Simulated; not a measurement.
## A computed series for NiS2: pressure series

Take NiS2 (space group Pa-3, No. 205) as the base, computed as a non-magnetic metal, though the real compound is an antiferromagnetic insulator at low temperature.

```
NiS2
1.0
    5.51876     0.00000     0.00000
    0.00000     5.51876     0.00000
    0.00000     0.00000     5.51876
Ni S
4 8
Direct
  0.50000   0.50000   0.00000
  0.50000   0.00000   0.50000
  0.00000   0.00000   0.00000
  0.00000   0.50000   0.50000
  0.60960   0.60960   0.60960
  0.39040   0.39040   0.39040
  0.39040   0.10960   0.89040
  0.60960   0.89040   0.10960
  0.89040   0.10960   0.60960
  0.10960   0.89040   0.39040
  0.10960   0.60960   0.89040
  0.89040   0.39040   0.10960
```

Cell and atoms are relaxed at each pressure.

The values are results of PBEsol (plane waves to 420 eV, PAW, no spin-orbit coupling), not measurements.

Notes on the quantities. enthalpy: H = E + PV relative to the base's energy.

```csv
case,enthalpy,density
base,–,4.85 g/cm³
pressure −2 GPa,-0.18 eV/atom,4.77 g/cm³
pressure −1 GPa,-0.09 eV/atom,4.81 g/cm³
pressure 0.3 GPa,+0.03 eV/atom,4.87 g/cm³
pressure 0.7 GPa,+0.06 eV/atom,4.88 g/cm³
pressure 1.5 GPa,+0.13 eV/atom,___
pressure 3 GPa,+0.26 eV/atom,4.96 g/cm³
pressure 5 GPa,+0.43 eV/atom,___
pressure 7.5 GPa,+0.64 eV/atom,___
pressure 10 GPa,+0.84 eV/atom,5.20 g/cm³
```

### Question
What belongs in the blanks?

### Answer

- pressure 1.5 GPa, density: 4.91 g/cm³
- pressure 5 GPa, density: 5.03 g/cm³
- pressure 7.5 GPa, density: 5.12 g/cm³

Load acts through the strain it causes; cell and atoms are relaxed under it. Stability against distortions was not tested. No other phases were tried under pressure. Only parallel starting moments on Ni were tried for the base, and they died away; antiferromagnetic order was not tried. The real, magnetic compound has a larger cell, so these densities are too high. The base started in Pbca and relaxed to Pa-3 at this level. All final runs are without spin polarisation.

The program is a quantum-chemistry and plane-wave code.
